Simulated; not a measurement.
A structure of SnSe2 on ZrSe2 (ZrSe2 octahedral (1T); SnSe2 octahedral (1T); the planes next to the gap being Se below and Se above; layers strained to one cell) off equilibrium:

```yaml
crystal:
  lattice:
    - [3.75505, 0.00000, 0.00000]
    - [-1.87752, 3.25197, 0.00000]
    - [0.00000, 0.00000, 27.44000]
  atoms:
    - { symbol: Se, position: [0.66667, 0.33333, 0.32799] }
    - { symbol: Zr, position: [0.00000, 0.00000, 0.38557] }
    - { symbol: Se, position: [0.33333, 0.66667, 0.44315] }
    - { symbol: Se, position: [0.33333, 0.66667, 0.55612] }
    - { symbol: Sn, position: [0.66667, 0.33333, 0.61407] }
    - { symbol: Se, position: [0.00000, 0.00000, 0.67201] }
```

Level of theory: PBE (plane waves to 420 eV, PAW). Spin–orbit coupling is left out. Its k-point mesh 9×9×1, Fermi–Dirac width 0.01 eV. A dipole correction is on.

Question: What forces act on the atoms (eV/Å, in the order given)?

Answer: 
| atom | Fx | Fy | Fz |
|---|---|---|---|
| Se1 | 0.000 | 0.000 | -0.228 |
| Zr2 | 0.000 | 0.000 | -0.043 |
| Se3 | 0.000 | 0.000 | -0.310 |
| Se4 | 0.000 | 0.000 | -0.082 |
| Sn5 | 0.000 | 0.000 | 0.177 |
| Se6 | 0.000 | 0.000 | 0.485 |
